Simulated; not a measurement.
**The (100) surface of polar orthorhombic HfO2 (a metastable polymorph) in its 1x1 cell (cut with top plane Hf, bottom plane Hf), outermost plane spacing 0.54 Å in the ideal cut (in the relaxation 4 Hf–O bonds broke; O ended outermost)**

All values below come from PBE (plane waves to 420 eV, PAW).

Model: 30-atom slab, Hf10O20, 12.9 Å thick at the start, 5x5x1 mesh, Fermi-Dirac 0.025 eV, dipole correction, all atoms relaxed; symmetry of the start imposed; no spin, no spin-orbit, no U.

```
Item                                                                                                  Value
-------------------------------------------------------------------  --------------------------------------
surface energy (mean of both faces)                                                              2.41 J/m^2
surface energy before relaxation                                                                  3.95 J/m²
ionisation potential (bulk valence edge below the top vacuum level)                                 3.85 eV
electron affinity (the ionisation potential less the bulk band gap)                                -0.52 eV
energy released by relaxation                                                                       4.97 eV
cost                                                                 about 17 core-minutes (a rough figure)
```
